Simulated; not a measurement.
Starting geometry of a relaxation of a model of amorphous gallium oxide (Ga₂₄O₃₅), as a machine-learned potential (CHGNet) left it. It is a model cell: composition and starting density were chosen by hand, and all elements were melted together. Formal charges leave 2 electrons over.

```
CELL_PARAMETERS angstrom
      9.23864     0.00000     0.00000
      0.00000     9.23864     0.00000
      0.00000     0.00000     9.23864
ATOMIC_POSITIONS crystal
  Ga 0.24553 0.58652 0.85854
  Ga 0.77576 0.07076 0.45815
  Ga 0.58596 0.71956 0.75472
  Ga 0.17624 0.99354 0.84044
  Ga 0.12576 0.71799 0.62163
  Ga 0.30454 0.04695 0.18589
  Ga 0.36117 0.27596 0.96480
  Ga 0.48740 0.04295 0.71877
  Ga 0.89010 0.15707 0.72369
  Ga 0.37173 0.48930 0.49390
  Ga 0.15251 0.04239 0.50020
  Ga 0.79907 0.33719 0.18883
  Ga 0.52550 0.84303 0.41184
  Ga 0.87434 0.87553 0.94394
  Ga 0.49681 0.22988 0.35357
  Ga 0.23322 0.73611 0.30683
  Ga 0.94617 0.52210 0.41739
  Ga 0.00380 0.55380 0.09498
  Ga 0.86237 0.55680 0.76374
  Ga 0.63013 0.33772 0.69465
  Ga 0.45955 0.80891 0.03818
  Ga 0.76735 0.80786 0.21326
  Ga 0.63142 0.10972 0.03144
  Ga 0.13213 0.31074 0.29859
  O  0.65745 0.53802 0.71795
  O  0.28178 0.44925 0.99578
  O  0.43395 0.02632 0.36848
  O  0.02492 0.34844 0.45911
  O  0.09942 0.59261 0.27787
  O  0.25377 0.55659 0.64970
  O  0.73452 0.88076 0.40288
  O  0.97321 0.02954 0.85496
  O  0.52260 0.35634 0.52123
  O  0.48651 0.23891 0.80812
  O  0.27169 0.05907 0.67113
  O  0.28430 0.84697 0.14363
  O  0.80465 0.52381 0.27371
  O  0.77413 0.97775 0.08933
  O  0.15559 0.84053 0.46533
  O  0.39989 0.67223 0.40446
  O  0.46097 0.18394 0.13725
  O  0.68562 0.11670 0.64381
  O  0.23980 0.10960 0.99134
  O  0.52199 0.96936 0.91995
  O  0.95530 0.06594 0.55347
  O  0.00326 0.34794 0.14272
  O  0.70640 0.20841 0.32761
  O  0.72103 0.28258 0.01735
  O  0.15331 0.10651 0.30722
  O  0.78105 0.75730 0.81590
  O  0.94603 0.63333 0.58717
  O  0.83856 0.34531 0.72728
  O  0.02492 0.55151 0.89239
  O  0.16721 0.79368 0.80443
  O  0.32613 0.36111 0.33792
  O  0.92388 0.74917 0.09941
  O  0.43804 0.68066 0.88867
  O  0.51937 0.85920 0.62521
  O  0.57098 0.77267 0.19919
```

Method: PBE, scalar-relativistic without spin-orbit coupling (plane waves to 420 eV, PAW). Sampling: the zone centre alone; Fermi-Dirac width 0.02 eV; no spin polarisation. The cell may change its volume, not its shape.

Bonds are counted up to Ga-Ga 2.68 Å, Ga-O 2.58 Å, O-O 1.58 Å. Two cations that share two anions don't count as bonded, nor two that share one unless they lie closer than Ga-Ga 2.61 Å.

Q: What does the relaxation do?

A: The energy falls by 8 meV/atom in 11 steps, and the largest force component goes from 0.40 to 0.006 eV/Å. The run converged. The volume changes by -1.0 %, to 781.0 Å³ (the energy change holds a step of up to some meV/atom where a fresh plane-wave basis is taken at the new cell). Stress components of up to 1.2 GPa stay. Mean coordination at one set of cut-offs (metal atoms count anions alone where O, N, F or Cl are present): Ga 4.33 to 4.54, O 2.97 to 3.11.

Q: Which 12 atoms move most, and how (Å, apart from the cell's own change and a common shift)?

A: 
| atom | dx | dy | dz |
|---|---|---|---|
| O28 | -0.86 | -0.01 | -0.49 |
| O55 | -0.32 | -0.20 | 0.33 |
| Ga23 | 0.13 | 0.03 | 0.44 |
| O37 | -0.23 | 0.38 | 0.06 |
| O48 | -0.24 | 0.20 | 0.32 |
| O47 | -0.15 | -0.31 | -0.11 |
| O25 | 0.08 | 0.06 | -0.33 |
| O27 | -0.28 | -0.07 | 0.17 |
| Ga12 | -0.03 | 0.15 | 0.28 |
| Ga11 | 0.28 | -0.05 | -0.14 |
| Ga22 | 0.02 | -0.30 | 0.07 |
| Ga18 | 0.26 | -0.06 | -0.16 |
